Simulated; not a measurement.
Band-edge transport in semiconductors and insulators: CdS (F-43m) under several functionals (unnamed code without spin-orbit coupling). The PBE cell:

```cif
data_CdS
_chemical_formula_sum 'Cd1 S1'
_space_group_name_H-M_alt 'P 1'
_space_group_IT_number 1
_cell_length_a 4.19078
_cell_length_b 4.19078
_cell_length_c 4.19078
_cell_angle_alpha 60.000
_cell_angle_beta 60.000
_cell_angle_gamma 60.000
loop_
_space_group_symop_operation_xyz
  'x, y, z'
loop_
_atom_site_label
_atom_site_type_symbol
_atom_site_fract_x
_atom_site_fract_y
_atom_site_fract_z
_atom_site_occupancy
Cd1 Cd 0.00000 0.00000 0.00000 1
S1 S 0.25000 0.25000 0.25000 1
```

| Functional | cell relaxed with | volume (Å³/atom) | band gap | electron conductivity mass | hole conductivity mass | Seebeck coefficient, n-type 1e19 cm⁻³ |
|---|---|---|---|---|---|---|
| PBE | PBE | 26.02 | 1.04 eV | 0.133 mₑ | 0.92 mₑ | -82 μV/K |
| PBEsol | PBEsol | 24.70 | 1.01 eV | 0.127 mₑ | 0.83 mₑ | -79 μV/K |
| r2SCAN | PBEsol | 24.70 | 1.61 eV | 0.168 mₑ | 0.85 mₑ | -99 μV/K |
| HSE06 | PBEsol | 24.70 | ? | ? | ? | ? |

Q: Given the cheaper levels, estimate the HSE06 row.

A: 
- HSE06, band gap: 2.18 eV
- HSE06, electron conductivity mass: 0.180 mₑ
- HSE06, hole conductivity mass: 0.81 mₑ
- HSE06, Seebeck coefficient, n-type 1e19 cm⁻³: -105 μV/K

For the band gap, PBE gives 1.04 eV and HSE06 2.18 eV: PBE lies 52 % below.

The PBE and HSE06 rows stand on cells whose volumes differ by 5.4 %, so the difference holds the effect of the cell as well as that of the functional.

Masses are for dilute carriers at 300 K, harmonic means over directions unless an axis is named. Seebeck coefficients are for the stated density at 300 K, with one relaxation time for all states and whether or not that doping can be reached. Spin-orbit coupling is left out.

CdS (F-43m) is not the form stable at room temperature and pressure; it is a metastable, high-pressure, high- or low-temperature or hypothetical form.
